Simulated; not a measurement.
Related cells compared by their size of the site moment on Mn.

Cell A: a slab of Cu (fcc, Fm-3m) cut along (100), 36 atoms, square cell of 5.13 Å (26.3 Å²), symmetry P4mm within 0.02 Å, 14.6 Å thick under 16 Å of vacuum, in-plane vectors held at the crystal's; planes from bottom to top: Cu4 × 8 | Mn2Cu2, its two faces unlike (dipole correction applied); added, foreign or displaced atoms, within the planes: two times Mn bound to 8 Cu at 2.58–2.69 Å; spin state with PBE: moments up on 1 and down on 1 atoms, net moment 0.0 μB a cell, k-point mesh 7×7×1.
```xyz
36
Lattice="5.1321 0.0000 0.0000 0.0000 5.1321 0.0000 0.0000 0.0000 30.8175" Properties=species:S:1:pos:R:3 pbc="T T T"
Cu     0.0000     0.0000     8.0596
Cu     2.5661     0.0000     8.0600
Cu     0.0000     2.5661     8.0600
Cu     2.5661     2.5661     8.0596
Cu     1.2830     1.2830     9.8192
Cu     3.8491     1.2830     9.8192
Cu     1.2830     3.8491     9.8192
Cu     3.8491     3.8491     9.8192
Cu     0.0000     0.0000    11.6412
Cu     2.5661     0.0000    11.6411
Cu     0.0000     2.5661    11.6411
Cu     2.5661     2.5661    11.6412
Cu     1.2830     1.2830    13.4557
Cu     3.8491     1.2830    13.4557
Cu     1.2830     3.8491    13.4557
Cu     3.8491     3.8491    13.4557
Cu     0.0000     0.0000    15.2664
Cu     2.5661     0.0000    15.2670
Cu     0.0000     2.5661    15.2670
Cu     2.5661     2.5661    15.2664
Cu     1.2830     1.2830    17.0763
Cu     3.8491     1.2830    17.0763
Cu     1.2830     3.8491    17.0763
Cu     3.8491     3.8491    17.0763
Cu     0.0000     0.0000    18.8836
Cu     2.5661     0.0000    18.8835
Cu     0.0000     2.5661    18.8835
Cu     2.5661     2.5661    18.8836
Cu     1.2830     1.2830    20.7040
Cu     3.8491     1.2830    20.7040
Cu     1.2830     3.8491    20.7040
Cu     3.8491     3.8491    20.7040
Mn     0.0000     0.0000    22.6880
Cu     2.5661     0.0000    22.4440
Cu     0.0000     2.5661    22.4440
Mn     2.5661     2.5661    22.6880
```
Directions of the spins with PBE, in the order of the atoms (0 for none): 0 0 0 0 0 0 0 0 0 0 0 0 0 0 0 0 0 0 0 0 0 0 0 0 0 0 0 0 0 0 0 0 - 0 0 +.

Cell B: a slab of Cu (fcc, Fm-3m) cut along (100), 36 atoms, square cell of 5.13 Å (26.3 Å²), symmetry P4mm within 0.02 Å, 14.6 Å thick under 16 Å of vacuum, in-plane vectors held at the crystal's; planes from bottom to top: Cu4 × 8 | Mn2Cu2, its two faces unlike (dipole correction applied); added, foreign or displaced atoms, within the planes: two times Mn bound to 8 Cu at 2.58–2.69 Å; spin state with PBE: parallel moments, net moment 8.5 μB a cell, k-point mesh 7×7×1.
```xyz
36
Lattice="5.1321 0.0000 0.0000 0.0000 5.1321 0.0000 0.0000 0.0000 30.8175" Properties=species:S:1:pos:R:3 pbc="T T T"
Cu     0.0000     0.0000     8.0562
Cu     2.5661     0.0000     8.0567
Cu     0.0000     2.5661     8.0567
Cu     2.5661     2.5661     8.0562
Cu     1.2830     1.2830     9.8165
Cu     3.8491     1.2830     9.8165
Cu     1.2830     3.8491     9.8165
Cu     3.8491     3.8491     9.8165
Cu     0.0000     0.0000    11.6380
Cu     2.5661     0.0000    11.6393
Cu     0.0000     2.5661    11.6393
Cu     2.5661     2.5661    11.6380
Cu     1.2830     1.2830    13.4530
Cu     3.8491     1.2830    13.4530
Cu     1.2830     3.8491    13.4530
Cu     3.8491     3.8491    13.4530
Cu     0.0000     0.0000    15.2631
Cu     2.5661     0.0000    15.2661
Cu     0.0000     2.5661    15.2661
Cu     2.5661     2.5661    15.2631
Cu     1.2830     1.2830    17.0755
Cu     3.8491     1.2830    17.0755
Cu     1.2830     3.8491    17.0755
Cu     3.8491     3.8491    17.0755
Cu     0.0000     0.0000    18.8838
Cu     2.5661     0.0000    18.8863
Cu     0.0000     2.5661    18.8863
Cu     2.5661     2.5661    18.8838
Cu     1.2830     1.2830    20.7089
Cu     3.8491     1.2830    20.7089
Cu     1.2830     3.8491    20.7089
Cu     3.8491     3.8491    20.7089
Mn     0.0000     0.0000    22.6922
Cu     2.5661     0.0000    22.4551
Cu     0.0000     2.5661    22.4551
Mn     2.5661     2.5661    22.6922
```

Computed with an electronic-structure code (plane waves, PAW), its PAW set soft_1, cutoff 420 eV, 500 eV for r2SCAN. The structures are at rest with PBE, within the held lattices; other levels are single points on them. Neutral cells; Fermi-Dirac smearing of at most 0.10 eV in the solids, energies taken to zero width. The lattices are those relaxed with PBE, so at other levels the solids can be strained, which adds to the spread. Larger cells are relaxed from a start prepared with the learned potential CHGNet, on a coarser mesh till forces fall under 0.03 eV/Å, which some starts already meet. Cells are local rest points, mostly with their start's symmetry. Spin states are those reached from the starting moments, not proven ground states. No correction for cell size. A dispersion term ran beside these levels; it doesn't touch the electrons. Spin density integrated in a sphere around each atom; mean over the atoms, with the range where they differ.

Values (μB):

```tsv
cell	PBE	r2SCAN
A	3.94	4.22
B	3.87	4.16
```

With PBE the value of A exceeds that of B by 0.07 μB. With r2SCAN the value of A exceeds that of B by 0.06 μB.

The program is a first-principles code.
